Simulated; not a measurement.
## Alloy series in HfO2

Base system: HfO$_{2}$ in the fluorite structure (space group Fm-3m, No. 225; a = 5.0981 Å).

The other end (x = 1) is ZrO$_{2}$ in the fluorite structure (space group Fm-3m, No. 225): 11.16 Å³/atom, gap 3.32 eV; this end may not be an ambient phase.

Zr replaces a fraction x of Hf; each row is one arrangement (x, atoms in the cell, starting space group or random), fully relaxed.

The values are results of plane-wave PAW DFT at the PBE level (unnamed code 420 eV), scalar-relativistic without spin-orbit coupling, earlier PAW set, not measurements.

Notes on the quantities. gap character: in this cell's own zone, which can be folded.

| case | gap character | shortest interatomic distance | band gap |
|---|---|---|---|
| base | – | 4.172 bohr | 3.75 eV |
| x(Zr) = 0.25, 12 atoms, C2/m | indirect, L₂ → Γ | 4.164 bohr | 3.56 eV |
| x(Zr) = 0.333, 9 atoms, P-3m1 | indirect, M → Γ | 4.165 bohr | 3.50 eV |
| x(Zr) = 0.333, 9 atoms, Immm | indirect, R → Γ | 4.169 bohr | 3.50 eV |
| x(Zr) = 0.5, 12 atoms, I4_1/amd | direct at Γ | 4.172 bohr | 3.47 eV |
| x(Zr) = 0.75, 12 atoms, P4/mmm | indirect, M → Γ | 4.175 bohr | 3.31 eV |
| x(Zr) = 0.75, 12 atoms, Pmmm | indirect, X → Γ | 4.170 bohr | 3.33 eV |
| x(Zr) = 0.75, 12 atoms, I4/mmm | indirect, M → Γ | 4.173 bohr | 3.35 eV |

Each cell is one ordered arrangement of few atoms, which overstates ordering effects compared with a random alloy. Spin-orbit coupling, missing from the scalar runs, can matter with Hf. Whether these cells are dynamically stable was not tested. This is not the structure that HfO2 has at room temperature and ambient pressure. This is not the structure that ZrO2 has at room temperature and ambient pressure. k-point labels follow each cell's own Brillouin zone.
